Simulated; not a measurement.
The slab is C(111) 1x1 surface, 12 top atoms, 3 bilayers, bottom bilayer H-capped and fixed, every top atom capped by H; cell 7.5 x 8.7 Å; about 5 Å thick over the host's atoms, 36 atoms held. All values below come from PBE-D3(BJ) (plane waves to 420 eV, PAW). k mesh 2 x 1 x 1. The slab states were run without spin polarisation. No spin-orbit coupling. No Hubbard U. Results hold for this slab, coverage and mesh. No zero-point or entropy terms are included. Each state was relaxed from one prepared geometry.

End state of this step: WF6 exchanges a ligand with a surface C-H group and HF forms. Atoms near the product:

```
atom   x (Å)   y (Å)   z (Å)
-----  -----  ------  ------
H(14)  7.545   0.000   7.807
C(33)  3.779   2.160   6.709
H(47)  3.812   2.102   7.804
H(62)  5.197   1.838  10.023
C(64)  5.032  -0.003   6.702
C(65)  6.289   2.175   6.702
H(78)  5.032  -0.005   7.806
H(79)  6.303   2.171   7.805
H(94)  5.124   4.362   7.802
W(a0)  2.731   4.267   9.321
F(a1)  5.640   1.008   9.992
F(a2)  2.280   4.357  11.155
F(a3)  1.102   5.181   9.262
F(a4)  4.402   3.380   9.558
F(a5)  3.782   5.786   9.522
F(a6)  2.055   2.531   9.415
```

### Question
What energy does it take to move HF into the gas, one a cell, with the surface relaxed behind it, and what are its closest contacts before it leaves?

### Answer
0.26 eV. Its closest contacts to the rest of the cell: H(62)...F(a4) 1.80 Å, F(a1)...H(78) 2.48 Å, H(62)...H(79) 2.50 Å.
